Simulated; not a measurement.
**Worked sum: energy of one form of KGeH3 over another**

Consider the energy of one form of KGeH3 over another. The value is E(A) − E(B), in meV per atom.

A: KGeH3 (Pm), 5 atoms in the cell; this is a structure built by hand that this text hasn't matched to a measured one.
```yaml
crystal:
  lattice:
    - [4.70127, 0.00000, 1.03612]
    - [0.00000, 4.63584, 0.00000]
    - [1.03612, 0.00000, 5.04957]
  atoms:
    - { symbol: K, position: [0.01435, 0.00000, 0.12056] }
    - { symbol: Ge, position: [0.39015, 0.50000, 0.54093] }
    - { symbol: H, position: [0.75391, 0.50000, 0.45281] }
    - { symbol: H, position: [0.42080, 0.74759, 0.31251] }
    - { symbol: H, position: [0.42080, 0.25241, 0.31251] }
```

B: KGeH3 (Pnma), 20 atoms in the cell; this is a structure built by hand that this text hasn't matched to a measured one.
```yaml
crystal:
  lattice:
    - [0.00000, 5.46660, 0.00000]
    - [0.00000, 0.00000, 7.04236]
    - [9.06680, 0.00000, 0.00000]
  atoms:
    - { symbol: H, position: [0.46280, 0.80634, 0.08843] }
    - { symbol: H, position: [0.53720, 0.30634, 0.41157] }
    - { symbol: H, position: [0.03720, 0.69366, 0.58843] }
    - { symbol: H, position: [0.96280, 0.19366, 0.91157] }
    - { symbol: H, position: [0.53720, 0.19366, 0.91157] }
    - { symbol: H, position: [0.46280, 0.69366, 0.58843] }
    - { symbol: H, position: [0.96280, 0.30634, 0.41157] }
    - { symbol: H, position: [0.03720, 0.80634, 0.08843] }
    - { symbol: H, position: [0.25000, 0.69985, 0.88296] }
    - { symbol: H, position: [0.75000, 0.19985, 0.61704] }
    - { symbol: H, position: [0.25000, 0.80015, 0.38296] }
    - { symbol: H, position: [0.75000, 0.30015, 0.11704] }
    - { symbol: K, position: [0.25000, 0.15635, 0.17833] }
    - { symbol: K, position: [0.75000, 0.65635, 0.32167] }
    - { symbol: K, position: [0.25000, 0.34365, 0.67833] }
    - { symbol: K, position: [0.75000, 0.84365, 0.82167] }
    - { symbol: Ge, position: [0.25000, 0.64965, 0.05669] }
    - { symbol: Ge, position: [0.75000, 0.14965, 0.44331] }
    - { symbol: Ge, position: [0.25000, 0.85035, 0.55669] }
    - { symbol: Ge, position: [0.75000, 0.35035, 0.94331] }
```

Setting: static, neutral cells (PAW) whose structures rest at the PBE level. The program runs with its default PAW set. Larger cells are relaxed from a start prepared with the learned potential CHGNet, on a coarser mesh till forces fall under 0.03 eV/Å, which some starts already meet. A dispersion term (D3(BJ), or D4 for r2SCAN) was computed beside these levels and is taken off wherever the name lacks it.

Total energies of the cells in eV, at zero smearing width. They compare only within one column; the weights balance every element.

```csv
cell,atoms,weight,PBE
A: KGeH3 (Pm),5,+4,-5880.84173
B: KGeH3 (Pnma),20,−1,-23524.14919
```

PBE: 4 × (-5880.84173) − (-23524.14919) = 0.782 eV; dividing by 20 atoms gives 39 meV/atom.

What follows from the PBE value: Against the thermal energy at 300 K, k_BT = 25.9 meV, the difference of 39.1 meV per atom is 1.5 k_BT. To turn the order at 1000 K, where k_BT = 86.2 meV, the higher one would need 0.45 k_B per atom more entropy.
